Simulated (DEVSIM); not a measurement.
Structure: abrupt In0.49Ga0.51P p-n junction, at 300 K.

```
layer (left to right)       material  thickness (μm)  Nd (cm⁻³)  Na (cm⁻³)  τn (s)  τp (s)
---------------------  -------------  --------------  ---------  ---------  ------  ------
1                      In0.49Ga0.51P            84.0          -     1.6e18  3.3e-8  3.3e-8
2                      In0.49Ga0.51P            4.20     1.1e17          -  3.3e-8  3.3e-8
```

Left contact: ohmic. Right contact: ohmic. Voltage is applied to the left contact. Recombination: SRH at mid-gap, radiative, Auger. Mobility is μmin + (μ − μmin)/(1 + (N/Nref)^α).

The device is made up for the run: typed textbook-type constants, with dimensions and the other settings drawn at random. Values at 300 K.

```
parameter      In0.49Ga0.51P
-------------  -------------
gap (eV)                1.89
affinity (eV)              4
permittivity            11.8
Nc (cm⁻³)               9e17
Nv (cm⁻³)             1.3e19
μn (cm²/Vs)             1500
μp (cm²/Vs)               80
μn,min                   400
μp,min                    15
Nref,n                  2e16
Nref,p                1.5e17
αn                       0.7
αp                       0.8
B (cm³/s)              1e-10
Cn (cm⁶/s)             3e-30
Cp (cm⁶/s)             3e-30
```

Simulated with DEVSIM: 1D drift-diffusion, Boltzmann statistics, complete ionisation; no tunnelling, impact ionisation, image-force lowering or self-heating.

### Question
Give the dark forward current.

### Answer

```csv
V (V),J (A/cm²)
0.20,2.7e-14
0.30,2.0e-13
0.35,5.3e-13
0.45,3.8e-12
0.50,1.0e-11
0.60,7.4e-11
0.70,5.4e-10
0.75,1.5e-9
0.85,1.1e-8
0.90,2.9e-8
1.00,2.2e-7
1.10,1.6e-6
1.15,4.5e-6
1.25,3.8e-5
1.30,0.00012
1.40,0.0019
1.45,0.0100
1.55,0.38
1.65,9.9
1.70,27
1.80,77
1.85,110
1.95,170
2.05,230
2.10,270
2.20,340
2.25,370
2.35,440
```
